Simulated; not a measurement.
## Cs2AgBiBr6, response to strain

Base system: Cs2AgBiBr6 (space group Fm-3m, No. 225; a = 11.479 Å). Axes: x, y, z lie along the cube axes.

Strains are applied to the cell and any free atomic positions relax.

Level of theory: plane-wave PAW DFT at the PBE level (unnamed code 420 eV), no spin-orbit coupling.

| case | hole mass | shortest interatomic distance | largest internal atomic displacement | band gap | smallest direct gap |
|---|---|---|---|---|---|
| base | 0.21 mₑ along k, 0.82 mₑ across (at X) | 2.854 Å | – | 1.33 eV | 2.30 eV |
| uniaxial strain ε_zz = +0.75 % | 0.21 mₑ along x, 0.68 mₑ along y, 0.96 mₑ along z (at X) | ___ | 0.015 Å | 1.32 eV | 2.29 eV |
| uniaxial strain ε_zz = +1.50 % | 0.21 mₑ along x, 0.60 mₑ along y, 1.1 mₑ along z (at X) | ___ | 0.032 Å | 1.32 eV | 2.28 eV |
| uniaxial strain ε_zz = +2.25 % | ___ | 2.845 Å | 0.049 Å | 1.31 eV | 2.28 eV |
| uniaxial strain ε_zz = +3.00 % | ___ | 2.843 Å | 0.068 Å | 1.31 eV | 2.27 eV |

What belongs in the blanks?


- uniaxial strain ε_zz = +0.75 %, shortest interatomic distance: 2.851 Å
- uniaxial strain ε_zz = +1.50 %, shortest interatomic distance: 2.848 Å
- uniaxial strain ε_zz = +2.25 %, hole mass: 0.21 mₑ along x, 0.53 mₑ along y, 1.3 mₑ along z (at X)
- uniaxial strain ε_zz = +3.00 %, hole mass: 0.22 mₑ along x, 0.48 mₑ along y, 1.6 mₑ along z (at X)

Spin-orbit coupling, missing from the scalar runs, can matter with Bi. Masses are band curvatures over ±0.01 Å⁻¹ around the edge. Along k means along the line from Γ to the band edge. No phonon test of stability was made.
